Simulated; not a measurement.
**A computed series for InAgTe2: point defects**

The reference is a 16-atom supercell of InAgTe$_{2}$ in the chalcopyrite structure (space group I-42d, No. 122; a = 6.431 Å, c = 12.767 Å) at its relaxed geometry.

One neutral defect a cell, atoms relaxed at fixed cell.

Computed with PBEsol, no spin-orbit coupling.

| change | pressure | shift of the substituted atom off its lattice site | largest displacement of a host atom from its site in the perfect cell |
|---|---|---|---|
| perfect supercell | 0.0 GPa | – | – |
| Ag on a Te site (antisite), unshaken start | -0.9 GPa | 0.46 Å | 0.42 Å |
| In on a Ag site (antisite) | 0.4 GPa | 2.08 Å | 0.64 Å |
| In vacancy, symmetric start | -2.3 GPa | – | 0.20 Å |
| Te on a In site (antisite) | 0.0 GPa | 1.10 Å | 0.62 Å |

In so small a cell the defect repeats every few ångströms: this is an ordered compound, not a dilute defect. A case with no gap was solved on a k-mesh chosen for an insulator, which is coarse for it. The In vacancy kept the twofold symmetry of its start and may sit on a saddle. Ag on a Te site started from the unshaken lattice sites, which have no symmetry left in this supercell; the other two antisites started slightly shaken. The final runs are not spin-polarised.
